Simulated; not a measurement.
Worked sum: surface energy of the Nb(110) slab, the mean of its two faces

We look at the surface energy of the Nb(110) slab, the mean of its two faces. Reaction: 4 Nb (bcc) → cell A.

A: a slab of Nb (bcc, Im-3m) cut along (110), 4 atoms, rhombic cell of 2.87 Å (7.8 Å²), symmetry Cmme, 6.8 Å thick under 16 Å of vacuum, in-plane vectors held at the crystal's; planes from bottom to top: Nb × 4; all atoms within 0.5 Å of the crystal's sites, so no reconstruction; spin state with PBE: run without spin.

The program with PAW potentials; structures come from PBE relaxations, nuclei static, no net charge. The program runs with its default PAW set. Other levels take these structures. The lattices are those relaxed with PBE, so at other levels the solids can be strained, which adds to the spread. A dispersion term (D3(BJ), or D4 for r2SCAN) was computed beside these levels and is taken off wherever the name lacks it.

Total energies of the cells in eV, at zero smearing width. They compare only within one column; the weights balance every element.

```json
[
 {"cell": "A: Nb(110) slab", "atoms": "4", "weight": "+1", "PBE": "-18207.12715", "LDA": "-17767.95052"},
 {"cell": "Nb (bcc)", "atoms": "1", "weight": "−4", "PBE": "-4552.28413", "LDA": "-4442.56428"}
]
```

PBE: (-18207.12715) − 4 × (-4552.28413) = 2.0094 eV; dividing by 2 × 7.754 Å² and converting at 16.022 J/m² per eV/Å² gives 2.08 J/m².

LDA: (-17767.95052) − 4 × (-4442.56428) = 2.3066 eV; dividing by 2 × 7.754 Å² and converting at 16.022 J/m² per eV/Å² gives 2.38 J/m².
